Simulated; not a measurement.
**NH3 on the 1x1 (0001) surface of hcp Ru, one in a 2x2 cell, started at the site 'top Ru'**

All values below come from r2SCAN, at the PBE geometry (plane waves to 500 eV, PAW).

Set-up: 20 atoms, 6.3 Å thick at the start under the adsorbate (thin: gaps and levels are the slab's own); mesh 6x6x1; 0.1 eV smearing; dipole correction on; single point; on the structure that PBE left under its start's symmetry; no spin, no spin-orbit, no U, no dispersion correction. At the end it is bonded to Ru. In PBE it is, or lies within 0.03 eV of, the lowest of the starts that converged; the order may differ at this level.

The adsorption energy against NH3(g) at the same level is -0.88 eV and the work function of the top face is 2.57 eV. The change of the work function comes out as -2.43 eV and the change of the step from the bottom to the top vacuum level, against the clean slab is -2.43 eV. The height of the binding atom over the mean of the host atoms within 0.3 Å of the top one is 2.270 Å, the nearest host atoms of the binding atom comes out as Ru at 2.22 Å, Ru at 3.55 Å, Ru at 3.55 Å and the cost is very roughly 4 core-minutes.

A negative adsorption energy means that the adsorbate is more stable on the surface than in its reference.
